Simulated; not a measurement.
**A computed series for CdGa2Se4: response to strain**

Base system: CdGa2Se4 (space group I-4, No. 82; a = 5.8681 Å, c = 10.9788 Å).

Strains are applied to the cell and any free atomic positions relax.

The values are results of PBE, no spin-orbit coupling, not measurements.

Notes on the quantities. energy relative to the base: free energy F; pressure: mean of the normal stresses, compression positive.

```tsv
case	band gap	electron mass	energy relative to the base	pressure
base	1.34 eV	0.17 mₑ along c, 0.13 mₑ across (at Γ)	0 meV/atom	-0.01 GPa
isotropic strain −3.00 %	1.46 eV	0.20 mₑ along c, 0.12 mₑ across (at Γ)	+24 meV/atom	3.58 GPa
isotropic strain −2.25 %	1.44 eV	0.19 mₑ along c, 0.12 mₑ across (at Γ)	+13 meV/atom	2.53 GPa
isotropic strain −1.50 %	1.41 eV	0.18 mₑ along c, 0.12 mₑ across (at Γ)	+5.7 meV/atom	1.59 GPa
isotropic strain −0.75 %	1.38 eV	0.18 mₑ along c, 0.12 mₑ across (at Γ)	+1.4 meV/atom	0.75 GPa
```

Masses are band curvatures over ±0.01 Å⁻¹ around the edge. Whether these cells are dynamically stable was not tested.
